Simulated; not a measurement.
Starting structure for SiH3 on the 1x1 (10-10) surface of wurtzite AlN (cut with top plane Al + N), one in a 2x1 cell, started at the site 'hollow Al'.

Host crystal: wurtzite AlN, with a band gap (PBE, scalar-relativistic without spin-orbit coupling).

```yaml
crystal:
  lattice:
    - [6.26051, 0.00000, 0.00000]
    - [0.00000, 5.01816, 0.00000]
    - [0.00000, 0.00000, 28.50000]
  atoms:
    - { symbol: Al, position: [0.25000, 0.02241, 0.35083] }
    - { symbol: Al, position: [0.75000, 0.02241, 0.35083] }
    - { symbol: N, position: [0.25000, 0.37314, 0.34316] }
    - { symbol: N, position: [0.75000, 0.37314, 0.34316] }
    - { symbol: Al, position: [0.00000, 0.48987, 0.37024] }
    - { symbol: Al, position: [0.50000, 0.48987, 0.37024] }
    - { symbol: N, position: [0.00000, 0.87145, 0.37292] }
    - { symbol: N, position: [0.50000, 0.87145, 0.37292] }
    - { symbol: Al, position: [0.00000, 0.99850, 0.43815] }
    - { symbol: Al, position: [0.50000, 0.99850, 0.43815] }
    - { symbol: N, position: [0.00000, 0.37756, 0.43675] }
    - { symbol: N, position: [0.50000, 0.37756, 0.43675] }
    - { symbol: Al, position: [0.25000, 0.49439, 0.46754] }
    - { symbol: Al, position: [0.75000, 0.49439, 0.46754] }
    - { symbol: N, position: [0.25000, 0.87668, 0.46832] }
    - { symbol: N, position: [0.75000, 0.87668, 0.46832] }
    - { symbol: Al, position: [0.25000, 0.99439, 0.53246] }
    - { symbol: Al, position: [0.75000, 0.99439, 0.53246] }
    - { symbol: N, position: [0.25000, 0.37668, 0.53168] }
    - { symbol: N, position: [0.75000, 0.37668, 0.53168] }
    - { symbol: Al, position: [0.00000, 0.49850, 0.56185] }
    - { symbol: Al, position: [0.50000, 0.49850, 0.56185] }
    - { symbol: N, position: [0.00000, 0.87756, 0.56325] }
    - { symbol: N, position: [0.50000, 0.87756, 0.56325] }
    - { symbol: Al, position: [0.00000, 0.98987, 0.62976] }
    - { symbol: Al, position: [0.50000, 0.98987, 0.62976] }
    - { symbol: N, position: [0.00000, 0.37145, 0.62708] }
    - { symbol: N, position: [0.50000, 0.37145, 0.62708] }
    - { symbol: Al, position: [0.25000, 0.52241, 0.64917] }
    - { symbol: Al, position: [0.75000, 0.52241, 0.64917] }
    - { symbol: N, position: [0.25000, 0.87314, 0.65684] }
    - { symbol: N, position: [0.75000, 0.87314, 0.65684] }
    - { symbol: Si, position: [0.12500, 0.12230, 0.70456] }
    - { symbol: H, position: [0.34862, 0.12230, 0.72210] }
    - { symbol: H, position: [0.01319, 0.36390, 0.72210] }
    - { symbol: H, position: [0.01319, 0.88068, 0.72210] }
```

All values below come from PBE (plane waves to 420 eV, PAW).

Model: 36-atom slab, 8.9 Å thick at the start under the adsorbate (thin: gaps and levels are the slab's own), 3x4x1 mesh, Fermi-Dirac 0.01 eV, dipole correction, 16 atoms held, the rest relaxed; no symmetry held; spin-polarised, no spin-orbit, no U, no dispersion correction. Held atoms (counted from 1): 1, 2, 3, 4, 5, 6, 7, 8, 9, 10, 11, 12, 13, 14, 15, 16.

Which atoms move most when this structure relaxes, how far, and what energy is gained?

the energy falls by 2.72 eV. The run ends with a moment of 0.8 μB a cell. At the end it is bonded to N. In PBE it is, or lies within 0.03 eV of, the lowest of the starts that converged. Moves over a fifth of the largest (Å, atoms counted from 1):

| atom | Δx | Δy | Δz |
|---|---|---|---|
| H36 | 0.65 | -0.93 | 0.56 |
| Si33 | 0.57 | -0.90 | 0.48 |
| H35 | 0.31 | -0.99 | 0.21 |
| H34 | 0.47 | -0.64 | 0.66 |
| Al29 | 0.04 | -0.18 | 0.29 |

Path of the relaxation:

```
step  E − E_final (eV)
----  ----------------
1                2.715
3                0.989
4                0.733
6                0.365
8                0.118
10               0.019
11               0.005
14               0.000
```
